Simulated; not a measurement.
Take YN in the rock salt structure (space group Fm-3m, No. 225; a = 4.906 Å) as the base. Axes: x, y, z lie along the cube axes.

The values are results of PBE/PAW, scalar-relativistic without spin-orbit coupling, not measurements.

Strains are applied to the cell and any free atomic positions relax.

One change was made to it. Results:

| quantity | base | after |
|---|---|---|
| valence-band top at Γ (three highest levels, from the VBM) | 0.00, 0.00, 0.00 eV | 0.00, -0.10, -0.17 eV |
| smallest direct gap | 0.61 eV | 0.48 eV |
| valley order (the lowest conduction-band minima on the path, energy above the VBM, named in the base's zone) | X along ⟨100⟩ 0.21 eV | X along [001] 0.11 eV; X along [100] 0.11 eV |

Q: Which of these changes matches the shifts?
(A) tensor shear ε_xy = +2.00 %
(B) tensor shear ε_xy = +1.14 %
(C) tensor shear ε_xy = +0.57 %
(D) tensor shear ε_xy = +0.86 %

A: A, tensor shear ε_xy = +2.00 %. For comparison, the valley order in the other runs: tensor shear ε_xy = +0.86 % gives X along [001] 0.17 eV; X along [100] 0.17 eV; tensor shear ε_xy = +1.14 % gives X along [001] 0.16 eV; X along [100] 0.16 eV; tensor shear ε_xy = +0.57 % gives X along [001] 0.19 eV; X along [100] 0.19 eV.

Stability against distortions was not tested. A zero or small gap of YN can be the functional's error rather than a property of the material.
